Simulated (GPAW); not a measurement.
Refining one setting for LiMg6Sb (Amm2, 8 atoms in the cell)

```xyz
8
Lattice="5.0818 0.0000 0.0000 0.0000 3.2147 5.5178 0.0000 -3.2147 5.5178" Properties=species:S:1:pos:R:3 pbc="T T T"
Li     0.0000     0.0000     9.2088
Mg     0.0000    -1.6386     6.4088
Mg     0.0000     1.6386     6.4088
Mg     0.0000     0.0000     3.6944
Mg     2.5409    -1.6164     4.5882
Mg     2.5409     1.6164     4.5882
Mg     2.5409     0.0000     1.8433
Sb     2.5409     0.0000     7.4021
```

Method of the run: LDA (Perdew-Wang 92), GPAW PAW datasets LDA (gpaw-data 1.0.1) (plane waves; GPAW).

The starting cell comes from a database of computed structures (which also holds hypothetical and non-ambient phases and stackings), without a prior relaxation at this level. The run gives no clean gap (levels at the Fermi energy touch, overlap or are partly filled at this smearing), which alone does not show that the compound is a metal. Without a gap the 3 3 3 mesh is coarse (it stands for a supercell whose shortest vector is 15 Å).

Held fixed: mode = pw; ecut = 850 eV; xc = LDA; mesh shift (steps) = 0 0 0; occupations.name = methfessel-paxton; occupations.width = 0.136 eV; occupations.order = 0; nbands = -12; convergence.forces = 0.001 eV/Å; symmetry.symmorphic = false; symmetry.tolerance = 0.0005; maxiter = 100.

ΔF is the free energy per atom less that of the last row (5 5 5). That row is only the densest mesh run, not a converged limit: the energy still moves by 8.1 meV/atom between 5 4 4 and 5 5 5.

The series runs over kpts = 1 1 1; 2 2 2; 3 3 3; 4 4 4; 5 4 4; 5 5 5.

Q: From which setting on does the pressure stay within 0.1 GPa of the last one?

A: From kpts = 3 3 3 on; the one before it is off by 0.32 GPa. The value at the last setting is -2.43 GPa at this level of theory and with the other settings as held. The steady pressure partly reflects cancellation: between 4 4 4 and 5 5 5 the stress along x still goes from -1.97 to -2.87 GPa.

Q: From which setting on does the energy stay within 10 meV/atom of the last one?

A: From kpts = 4 4 4 on; the one before it is off by 14 meV/atom.

```
kpts   ΔF (meV/atom)  pressure (GPa)  largest force (eV/Å)  k-points  plane waves
-----  -------------  --------------  --------------------  --------  -----------
1 1 1         -152.1           -2.87                 0.554         1         5073
2 2 2           19.0           -2.11                 0.118         6        10162
3 3 3          -14.1           -2.46                 0.192         8        10163
4 4 4           0.21           -2.43                 0.058        21        10174
5 4 4            8.1           -2.38                 0.053        21        10174
5 5 5           0.00           -2.43                 0.039        27        10166
```
